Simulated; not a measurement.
Base system: BN in the zinc blende structure (space group F-43m, No. 216; a = 3.6051 Å).

The change: every N is replaced by I, then cell and atoms are relaxed.

Levels (PAW, earlier PAW set): PBEsol (420 eV, without spin-orbit coupling); r2SCAN (500 eV, no spin-orbit coupling).

The geometry is relaxed with PBEsol.

- PBEsol band gap: zero
- PBEsol gap character: absent
- PBEsol pressure: 0.0 GPa

**Question.** Predict the band gap, electron mass, gap character and pressure from r2SCAN.

**Answer.** The band gap becomes 0.15 eV (PBEsol: zero); the electron mass amounts to 1.7 mₑ along k, 0.42 mₑ across (at X); the gap character goes from absent to indirect, W → X; the pressure goes from zero to 2.1 GPa.

Single points use the geometry relaxed with PBEsol. Their cutoffs differ, which shifts pressures a little. With I present, leaving out spin-orbit coupling can change the band edges. Masses are band curvatures over ±0.01 Å⁻¹ around the edge. Along k means along the line from Γ to the band edge. No phonon test of stability was made. As relaxed here, BI is a hypothetical phase, not in the database extracts checked. All final runs are without spin polarisation. The zero or small gap of BI can change with the level of theory.
